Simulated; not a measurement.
Relaxation of the outer planes of the (221) surface of rock-salt ZrC in its 1x1 cell (cut with top plane C + Zr, bottom plane C + Zr), outermost plane spacing 0.78 Å in the ideal cut.

Level of theory: PBE (plane waves to 420 eV, PAW).

Slab: 28 atoms, C14Zr14, 10.2 Å thick at the start (thin: gaps and levels are the slab's own); k 11x4x1, smearing 0.1 eV, dipole-corrected; all atoms relaxed; held to the start's symmetry, so lower structures may exist; no spin, no spin-orbit, no U.

```
plane   atoms  bulk spacing to the next (Å)  relaxed spacing (Å)  change (%)  rumpling (Å)
-----  ------  ----------------------------  -------------------  ----------  ------------
1      Zr + C                         0.785                    …           …             …
2      Zr + C                         0.785                0.478       -39.1          0.00
```

Q: Complete the blanks.

A: 
- 1, relaxed spacing (Å): 0.750
- 1, change (%): -4.4
- 1, rumpling (Å): 0.04 (Zr outermost)
